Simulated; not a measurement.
N on the 1x1 (111) surface of fcc Pt, one in a 2x1 cell, energies for each (13.6 Å²). Energies are against ½ N2(g), without zero-point or thermal terms; each row is named by its start.

The numbers are results of PBE (plane waves to 420 eV, PAW), not measurements.

Task: Which site binds most strongly?
(A) hollow Pt-Pt-Pt over Pt at depth 4.6 Å
(B) hollow Pt-Pt-Pt over Pt at depth 2.3 Å

Result: A, hollow Pt-Pt-Pt over Pt at depth 4.6 Å. Adsorption energies: hollow Pt-Pt-Pt over Pt at depth 4.6 Å 0.90 eV; hollow Pt-Pt-Pt over Pt at depth 2.3 Å 1.11 eV. In the latter run a Pt atom moved 0.87 Å from its place in the clean slab (0.19 Å at most in the former), so its energy is that of N on a strongly distorted surface, not of the site alone.
